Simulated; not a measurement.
ZnSe under load (space group I-4m2), r2SCAN with spin-orbit coupling, rigid bands. Condition of this run: biaxial stress in (001) of -1.6 GPa (compression positive) (the target of the relaxation). Band gap 1.68 eV, N_c = 1.17e18 cm⁻³ and N_v = 8.17e18 cm⁻³ at 300 K, conductivity masses along y (a = (0.00, 2.88, 2.74) Å; b = (2.88, 0.00, 2.74) Å; c = (2.88, 2.88, 0.00) Å) of 0.133 mₑ (electrons) and 0.668 mₑ (holes). Take k_BT = 0.02585 eV.

Task: A film of it is 8 nm thick, with its normal along the direction named. Estimate the confinement energies in an infinite well.

Result: ħ²π²/(2m t²) = 0.376 eV·nm²/(m/mₑ × t²) gives 44.2 meV for electrons and 8.80 meV for holes, so the gap would widen to about 1.73 eV. Finite barriers and nonparabolic bands lower this, and with several valleys or bands the heaviest mass along the normal sets the lowest level, not this average.

Task: What thermal injection velocity √(2k_BT/πm) limits a ballistic channel along the direction named?

Result: 1.48e7 cm/s for electrons and 6.58e6 cm/s for holes, a ratio of √(m_h/m_e) = 2.24, for dilute carriers.

Task: Find the intrinsic carrier density and the intrinsic Fermi level.

Result: n_i = √(N_c N_v) exp(−E_g/2k_BT) = 3.09e18 × exp(−32.49) = 2.4e4 cm⁻³. The level lies (k_BT/2) ln(N_v/N_c) = 25 meV from mid-gap (positive towards the conduction band). Each 0.1 eV added to the gap lowers n_i by a factor of 6.9.

Rigid bands with the computed gap; masses take one relaxation time for all states. Geometry: cell and atoms relaxed with PBEsol.
